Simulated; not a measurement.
Unnamed-code run on KSr3 (Fm-3m, 4 atoms in the cell): self-consistent single point.

Level of theory: LDA (PW92) with spin-orbit coupling, PAW files made with PBE (plane waves; the unnamed code).

```
CELL_PARAMETERS angstrom
      0.00000     4.97170     4.97170
      4.97170     0.00000     4.97170
      4.97170     4.97170     0.00000
ATOMIC_POSITIONS crystal
  K  0.00000 0.00000 0.00000
  Sr 0.25000 0.25000 0.25000
  Sr 0.75000 0.75000 0.75000
  Sr 0.50000 0.50000 0.50000
```

Reference input (self-consistent single point, DFT, LDA (PW92), plane waves, PAW files made with PBE): kpoints.mp_grid.grid = 5 5 5; hamiltonian.xc = lda; hamiltonian.pseudopotentials = {kind: paw} (the program's default PAW files); scf.occupations.method = fermi_dirac; scf.occupations.width = 0.05 eV. This run's input differs from it in these lines:

Unnamed-code input:
```diff
@@ -14,3 +14,6 @@
   xc: lda
-  pseudopotentials: { paw: { folder: ./paw }, kind: paw }
+  pseudopotentials: { paw: { folder: ./paw }, kind: paw_fr }
+magnetization:
+  noncollinear: true
+  spin_orbit: true
 scf:
```

Output, abridged:

```
SCF iter   1: F=—  HF=-11830.444458 eV  |F-HF|=—  |Δ(HF+E_count)|=         —  Δρ=3.02e-3  dr2=4.39e-2  dr2_m=0.00e0 (ungated)  ethr=3.10e-3  |M|=0.00e0 ∫|m|=0.00e0 μB  |m|>n=0.0e0 m-floor=0.0e0 τ_xc=0.0e0  β_m=0.30  ⟨swp⟩=15.6  Hψ=1760  notcnv=0
all-band conjugate gradients solve this SCF's bands
preconditioner: auto → Resta (q_TF=auto, 2.007 Å⁻¹)
   [... lines left out ...]
SCF iter   6: F=—  HF=-11830.445331 eV  |F-HF|=—  |Δ(HF+E_count)|=   2.97e-6  Δρ=1.07e-5  dr2=5.59e-7  dr2_m=0.00e0 (ungated)  ethr=2.28e-8  |M|=0.00e0 ∫|m|=0.00e0 μB  |m|>n=0.0e0 m-floor=0.0e0 τ_xc=0.0e0  β_m=0.94  ⟨swp⟩=2.1  Hψ=284  notcnv=0
SCF iter   7: F=-11830.445331 eV  HF=-11830.445331 eV  |F-HF|=8.45e-9  |Δ(HF+E_count)|=   1.47e-7  Δρ=2.83e-6  dr2=3.51e-8  dr2_m=0.00e0 (ungated)  ethr=2.56e-10  |M|=0.00e0 ∫|m|=0.00e0 μB  |m|>n=0.0e0 m-floor=0.0e0 τ_xc=0.0e0  ⟨swp⟩=11.9  Hψ=1218  notcnv=0
SCF 1 converged in 7 iterations: F = -11830.445331 eV  dr2 = 3.51e-8
Magnetization: |M| = 0.0000 μB,  M = (+0.0000, +0.0000, +0.0000) μB
Absolute magnetization: 0.0000 μB (∫|m|)
  site 0: m = (+0.0000, +0.0000, +0.0000) μB, |m| = 0.0000 μB  (R = 1.78 Å)
  site 1: m = (+0.0000, +0.0000, +0.0000) μB, |m| = 0.0000 μB  (R = 1.78 Å)
  site 2: m = (+0.0000, +0.0000, +0.0000) μB, |m| = 0.0000 μB  (R = 1.78 Å)
  site 3: m = (+0.0000, +0.0000, +0.0000) μB, |m| = 0.0000 μB  (R = 1.78 Å)
Free energy (F): -11830.445331 eV
Internal energy: -11830.419267 eV  (E = F + TS)
E sigma→0 (E₀):  -11830.432299 eV
Entropy (-TS):   -0.026063 eV (-6.516 meV/atom)
Fermi energy:    3.665055 eV
--- Forces (eV/Å), atoms counted from 1 ---
  atom   1  K      0.00000000    -0.00000000     0.00000000
   [... zero for the other atoms too ...]
--- Stress (GPa, compression-positive) ---
       -1.398676       0.000000       0.000000
       -0.000000      -1.398676      -0.000000
       -0.000000       0.000000      -1.398676
  P = ⅓ Tr σ = -1.3987 GPa (-13.987 kbar)
  The stress holds the Pulay correction. Without it, at fixed plane waves, as pw.x and ABINIT print it: P = -1.4041 GPa
```

The run converged in 7 iterations. Against the reference run the pressure stays at -1.40 GPa.

The starting cell comes from a database of computed structures (which also holds hypothetical and non-ambient phases and stackings), without a prior relaxation at this level. Its lattice was rescaled by a random factor within 2.5 % of one. The unnamed code's pressure includes its estimate of the finite-basis (Pulay) stress.
